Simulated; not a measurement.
Start of a relaxation of Ti-slab on MoS2 (a run towards one local minimum of the spacing) (MoS2 trigonal-prismatic (1H); layers strained to one cell):

```yaml
crystal:
  lattice:
    - [8.34465, 0.00000, 0.00000]
    - [-4.17233, 7.22668, 0.00000]
    - [0.00000, 0.00000, 30.92000]
  atoms:
    - { symbol: S, position: [0.23810, 0.04762, 0.29107] }
    - { symbol: S, position: [0.38095, 0.47619, 0.29107] }
    - { symbol: S, position: [0.52381, 0.90476, 0.29107] }
    - { symbol: S, position: [0.66667, 0.33333, 0.29107] }
    - { symbol: S, position: [0.80952, 0.76190, 0.29107] }
    - { symbol: S, position: [0.95238, 0.19048, 0.29107] }
    - { symbol: S, position: [0.09524, 0.61905, 0.29107] }
    - { symbol: Mo, position: [0.19048, 0.23810, 0.34153] }
    - { symbol: Mo, position: [0.33333, 0.66667, 0.34153] }
    - { symbol: Mo, position: [0.47619, 0.09524, 0.34153] }
    - { symbol: Mo, position: [0.61905, 0.52381, 0.34153] }
    - { symbol: Mo, position: [0.76191, 0.95238, 0.34153] }
    - { symbol: Mo, position: [0.90476, 0.38095, 0.34153] }
    - { symbol: Mo, position: [0.04762, 0.80952, 0.34153] }
    - { symbol: S, position: [0.23810, 0.04762, 0.39198] }
    - { symbol: S, position: [0.38095, 0.47619, 0.39198] }
    - { symbol: S, position: [0.52381, 0.90476, 0.39198] }
    - { symbol: S, position: [0.66667, 0.33333, 0.39198] }
    - { symbol: S, position: [0.80952, 0.76190, 0.39198] }
    - { symbol: S, position: [0.95238, 0.19048, 0.39198] }
    - { symbol: S, position: [0.09524, 0.61905, 0.39198] }
    - { symbol: Ti, position: [0.88889, 0.77778, 0.48577] }
    - { symbol: Ti, position: [0.88889, 0.11111, 0.48577] }
    - { symbol: Ti, position: [0.88889, 0.44444, 0.48577] }
    - { symbol: Ti, position: [0.22222, 0.77778, 0.48577] }
    - { symbol: Ti, position: [0.22222, 0.11111, 0.48577] }
    - { symbol: Ti, position: [0.22222, 0.44444, 0.48577] }
    - { symbol: Ti, position: [0.55556, 0.77778, 0.48577] }
    - { symbol: Ti, position: [0.55556, 0.11111, 0.48577] }
    - { symbol: Ti, position: [0.55556, 0.44444, 0.48577] }
    - { symbol: Ti, position: [0.77778, 0.88889, 0.56016] }
    - { symbol: Ti, position: [0.77778, 0.22222, 0.56016] }
    - { symbol: Ti, position: [0.77778, 0.55556, 0.56016] }
    - { symbol: Ti, position: [0.11111, 0.88889, 0.56016] }
    - { symbol: Ti, position: [0.11111, 0.22222, 0.56016] }
    - { symbol: Ti, position: [0.11111, 0.55556, 0.56016] }
    - { symbol: Ti, position: [0.44444, 0.88889, 0.56016] }
    - { symbol: Ti, position: [0.44444, 0.22222, 0.56016] }
    - { symbol: Ti, position: [0.44444, 0.55556, 0.56016] }
    - { symbol: Ti, position: [0.88889, 0.77778, 0.63454] }
    - { symbol: Ti, position: [0.88889, 0.11111, 0.63454] }
    - { symbol: Ti, position: [0.88889, 0.44444, 0.63454] }
    - { symbol: Ti, position: [0.22222, 0.77778, 0.63454] }
    - { symbol: Ti, position: [0.22222, 0.11111, 0.63454] }
    - { symbol: Ti, position: [0.22222, 0.44444, 0.63454] }
    - { symbol: Ti, position: [0.55556, 0.77778, 0.63454] }
    - { symbol: Ti, position: [0.55556, 0.11111, 0.63454] }
    - { symbol: Ti, position: [0.55556, 0.44444, 0.63454] }
    - { symbol: Ti, position: [0.77778, 0.88889, 0.70893] }
    - { symbol: Ti, position: [0.77778, 0.22222, 0.70893] }
    - { symbol: Ti, position: [0.77778, 0.55556, 0.70893] }
    - { symbol: Ti, position: [0.11111, 0.88889, 0.70893] }
    - { symbol: Ti, position: [0.11111, 0.22222, 0.70893] }
    - { symbol: Ti, position: [0.11111, 0.55556, 0.70893] }
    - { symbol: Ti, position: [0.44444, 0.88889, 0.70893] }
    - { symbol: Ti, position: [0.44444, 0.22222, 0.70893] }
    - { symbol: Ti, position: [0.44444, 0.55556, 0.70893] }
```

All values below come from PBE+D3(BJ) (plane waves to 420 eV, PAW). Scalar-relativistic, without spin–orbit coupling; the runs are not spin-polarised. Its k-point mesh 5×5×1, Fermi–Dirac width 0.05 eV. A dipole correction is on.

Held fixed: the whole cell; x and y of atoms 40, 41, 42, 43, 44, 45, 46, 47, 48, 49, 50, 51, 52, 53, 54, 55, 56, 57 are held; free forces relaxed under 0.02 eV/Å.

**Question.** What does it relax into, and how much energy is released?

**Answer.** The energy falls by 4.452 eV, and the end has space group P3, which the start had and the run cannot lower; the largest move of an atom within the cell is 0.755 Å (Ti24).

```yaml
crystal:
  lattice:
    - [8.34465, 0.00000, 0.00000]
    - [-4.17233, 7.22668, 0.00000]
    - [0.00000, 0.00000, 30.92000]
  atoms:
    - { symbol: S, position: [0.24299, 0.04743, 0.30345] }
    - { symbol: S, position: [0.38129, 0.47404, 0.30299] }
    - { symbol: S, position: [0.52596, 0.90725, 0.30299] }
    - { symbol: S, position: [0.66667, 0.33333, 0.30526] }
    - { symbol: S, position: [0.80445, 0.75701, 0.30345] }
    - { symbol: S, position: [0.95257, 0.19555, 0.30345] }
    - { symbol: S, position: [0.09275, 0.61871, 0.30299] }
    - { symbol: Mo, position: [0.18956, 0.23524, 0.35304] }
    - { symbol: Mo, position: [0.33333, 0.66667, 0.35197] }
    - { symbol: Mo, position: [0.47707, 0.09113, 0.35497] }
    - { symbol: Mo, position: [0.61406, 0.52293, 0.35497] }
    - { symbol: Mo, position: [0.76476, 0.95431, 0.35304] }
    - { symbol: Mo, position: [0.90887, 0.38594, 0.35497] }
    - { symbol: Mo, position: [0.04569, 0.81044, 0.35304] }
    - { symbol: S, position: [0.23687, 0.04370, 0.40753] }
    - { symbol: S, position: [0.36431, 0.47326, 0.40683] }
    - { symbol: S, position: [0.52674, 0.89105, 0.40683] }
    - { symbol: S, position: [0.66667, 0.33333, 0.40682] }
    - { symbol: S, position: [0.80683, 0.76313, 0.40753] }
    - { symbol: S, position: [0.95630, 0.19317, 0.40753] }
    - { symbol: S, position: [0.10895, 0.63569, 0.40683] }
    - { symbol: Ti, position: [0.89101, 0.78520, 0.48176] }
    - { symbol: Ti, position: [0.89419, 0.10899, 0.48176] }
    - { symbol: Ti, position: [0.89526, 0.42491, 0.46217] }
    - { symbol: Ti, position: [0.20623, 0.76832, 0.47916] }
    - { symbol: Ti, position: [0.21480, 0.10581, 0.48176] }
    - { symbol: Ti, position: [0.23168, 0.43791, 0.47916] }
    - { symbol: Ti, position: [0.56209, 0.79377, 0.47916] }
    - { symbol: Ti, position: [0.52965, 0.10474, 0.46217] }
    - { symbol: Ti, position: [0.57509, 0.47035, 0.46217] }
    - { symbol: Ti, position: [0.77538, 0.88741, 0.55813] }
    - { symbol: Ti, position: [0.77094, 0.22256, 0.54475] }
    - { symbol: Ti, position: [0.77744, 0.54838, 0.54475] }
    - { symbol: Ti, position: [0.11259, 0.88797, 0.55813] }
    - { symbol: Ti, position: [0.11203, 0.22462, 0.55813] }
    - { symbol: Ti, position: [0.10382, 0.55023, 0.54953] }
    - { symbol: Ti, position: [0.44641, 0.89618, 0.54953] }
    - { symbol: Ti, position: [0.45162, 0.22906, 0.54475] }
    - { symbol: Ti, position: [0.44977, 0.55359, 0.54953] }
    - { symbol: Ti, position: [0.88889, 0.77778, 0.63175] }
    - { symbol: Ti, position: [0.88889, 0.11111, 0.63175] }
    - { symbol: Ti, position: [0.88889, 0.44444, 0.62393] }
    - { symbol: Ti, position: [0.22222, 0.77778, 0.63301] }
    - { symbol: Ti, position: [0.22222, 0.11111, 0.63175] }
    - { symbol: Ti, position: [0.22222, 0.44444, 0.63301] }
    - { symbol: Ti, position: [0.55556, 0.77778, 0.63301] }
    - { symbol: Ti, position: [0.55556, 0.11111, 0.62393] }
    - { symbol: Ti, position: [0.55556, 0.44444, 0.62393] }
    - { symbol: Ti, position: [0.77778, 0.88889, 0.70959] }
    - { symbol: Ti, position: [0.77778, 0.22222, 0.69881] }
    - { symbol: Ti, position: [0.77778, 0.55556, 0.69881] }
    - { symbol: Ti, position: [0.11111, 0.88889, 0.70959] }
    - { symbol: Ti, position: [0.11111, 0.22222, 0.70959] }
    - { symbol: Ti, position: [0.11111, 0.55556, 0.70279] }
    - { symbol: Ti, position: [0.44444, 0.88889, 0.70279] }
    - { symbol: Ti, position: [0.44444, 0.22222, 0.69881] }
    - { symbol: Ti, position: [0.44444, 0.55556, 0.70279] }
```
